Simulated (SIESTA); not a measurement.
SIESTA is run on MnPt (P4/mmm, 2 atoms in the cell), and the run fails. The aim is a self-consistent single point with DFT, GGA PBEsol, numerical atomic orbitals DZP, PseudoDojo PBEsol standard norm-conserving potentials (rewritten from UPF to PSML).

Cell that was meant: a = 2.8300 Å, b = 2.8300 Å, c = 3.6600 Å, α = 90.00°, β = 90.00°, γ = 90.00°.

Part of the input:

```
  2 +4.00
%endblock DM.InitSpin

MaxSCFIterations             4
SCF.Mixer.Method             Broyden
SCF.Mixer.Weight             0.1
SCF.Mixer.History            8
```

Output, abridged:

```
        iscf     Eharris(eV)        E_KS(eV)     FreeEng(eV)     dDmax    Ef(eV) dHmax(eV)
   scf:    1    -6485.146595    -6502.924007    -6503.006069  0.904059 -0.634938 16.944009
     spin moment: {S} , |S| = {        0.0        0.0    3.27702 }     3.27702
   scf:    2    -6511.074508    -6507.943558    -6508.014015  0.217291 -1.042756  9.099130
     spin moment: {S} , |S| = {        0.0        0.0    3.68011 }     3.68011
   scf:    3    -6511.315810    -6509.753346    -6509.816827  0.082233 -1.590332  5.633736
     spin moment: {S} , |S| = {        0.0        0.0    3.86377 }     3.86377
   scf:    4    -6511.864287    -6511.261838    -6511.308651  0.177658 -2.756115  0.371977
     spin moment: {S} , |S| = {        0.0        0.0    4.18338 }     4.18338
SCF_NOT_CONV: SCF did not converge in maximum number of steps (required).
SCF_NOT_CONV: SCF did not converge in maximum number of steps (required).
Geom step, scf iteration, dDmax, dHmax:    0     4      0.177658     0.027340
Geom step, scf iteration, dDmax, dHmax:    0     4      0.177658     0.027340

ABNORMAL_TERMINATION
ABNORMAL_TERMINATION
Stopping Program from Node:    0
Stopping Program from Node:    0
```

**Question.** Find the mistake and give the fix.

**Answer.** The fault is an iteration limit that is too low. The loop is cut before its threshold is met, so whatever is printed at the end is not self-consistent. To fix it, raise the limit, or leave it to the default. The run ended unconverged after 4 iterations.

The sound input it was made from differs as follows (other fixes are possible):
```diff
-MaxSCFIterations             4
+MaxSCFIterations             150
```

With that input, the run converged in 15 iterations: free energy E − TS -6511.3192 eV; Fermi level (on the code's own zero) -2.78 eV; pressure -5.55 GPa; size of the cell's spin moment 4.24 μB; site moments (μB, in the program's spheres or projections) Pt 0.16, Mn 4.08 (DFT, GGA PBEsol, numerical atomic orbitals DZP, PseudoDojo PBEsol standard norm-conserving potentials (rewritten from UPF to PSML)).

On the sound input: the starting cell comes from a database of published, mostly measured structures (it also holds non-ambient and calculated ones), without a prior relaxation at this level. With one Mn atom in the cell only a parallel (ferromagnetic) order is possible, whereas real MnPt is an antiferromagnet, so these values aren't those of its ground state. Values carry the incompleteness of an atom-centred basis. With a pressure of about -6 GPa the cell is away from its equilibrium volume at this level.
